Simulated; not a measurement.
CsCdCl₃ in the ideal cubic perovskite structure (a model cell: the real compound is a hexagonal perovskite at ambient conditions), treated with PBE0 (plane waves, PAW).

Settings: plane-wave cutoff 460 eV, 6×6×6 k mesh, Fermi–Dirac smearing 0.01 eV, scalar-relativistic PAW data made under PBE.

A third-order Birch–Murnaghan fit to the energies gives V0 = 29.432 Å³/atom, B0 = 32.8 GPa, B′ = 4.9.

```csv
V (Å³/atom),P (GPa)
27.944,1.927
28.679,0.902
29.590,-0.175
30.150,?
30.886,?
```

Question: Estimate the withheld pressures from this fit; the answers are the runs' own values.

Answer: 
- 30.150, P (GPa): -0.747
- 30.886, P (GPa): -1.407

The formula P = (3/2) B0 (x^(7/3) − x^(5/3)) [1 + (3/4)(B′ − 4)(x^(2/3) − 1)] with x = V0/V meets the computed pressures within 0.01 GPa when these rounded values are put in.

Note: the relaxation could not lower the start's symmetry, so the cell can be a saddle point above a distorted one.

Spin–orbit coupling is not included.

Static lattice: no zero-point or thermal effects.

It cost roughly 40 core-minutes of CPU time.

The program is a quantum-chemistry and plane-wave code.
